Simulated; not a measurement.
Structures of equal composition on the (0001) surface of hcp Co, ferromagnetic: a pseudomorphic layer of Rh in the host's stacking; a pseudomorphic layer of Rh in the other hollow. The slabs share one bottom face, and each structure is named by its start. These are constructed structures in small cells; real faces may alloy, dewet or reconstruct in larger ones, and not all known structures of the face are among them. Slabs of about 10 Å, Fermi-Dirac smearing of 0.1 eV. Bottom of the slabs: a bare face, its two planes held. Relaxed from the named starts with such symmetry as they have, on meshes of like density; energies extrapolated to zero smearing; spin only where a row says so; no spin-orbit coupling, no U. Brackets mark spin-polarised runs, whose order is one that fits the cell. Where a second, spin-polarised start was run, the lower counts.

These are PBE (plane waves to 420 eV, PAW) values and carry that method's errors.

Problem. Order them by energy per 1x1 cell (lowest first) at the level PBE.

Solution. a pseudomorphic layer of Rh in the host's stacking (0.000 eV [spin, 10.5 μB a cell]), a pseudomorphic layer of Rh in the other hollow (0.028 eV [spin, 10.5 μB a cell])
